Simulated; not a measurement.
A free linear chain of Al atoms, stretched and compressed along its axis from its relaxed period of 4.837 Å, which holds two equally spaced atoms, atoms relaxed at each length.

The numbers are results of PBE (plane waves to 420 eV, PAW), not measurements. Mesh 1×1×60. No spin polarisation, so a magnetic state wasn't tested. It repeats along c; a and b span vacuum. A hypothetical model. Symmetry and one short period hold its shape; lower forms weren't sought. Pairing along the axis, which can open a gap, is among the distortions not tried. Buckling under compression is shut out by symmetry and the short period. Energies are free energies at a Fermi–Dirac width of 0.02 eV, from the unstrained cell.

```json
[
 {"strain (%)": "-3.0", "energy (meV a period)": "+51", "axial force (nN)": "-1.18"},
 {"strain (%)": "-1.5", "energy (meV a period)": "?", "axial force (nN)": "?"},
 {"strain (%)": "0.0", "energy (meV a period)": "0", "axial force (nN)": "0.00"},
 {"strain (%)": "+1.5", "energy (meV a period)": "+11", "axial force (nN)": "+0.48"},
 {"strain (%)": "+3.0", "energy (meV a period)": "?", "axial force (nN)": "?"}
]
```

Task: Fill in the missing entries.

Result: 
- +3.0, energy (meV a period): +42
- +3.0, axial force (nN): +0.89
- -1.5, energy (meV a period): +12
- -1.5, axial force (nN): -0.55
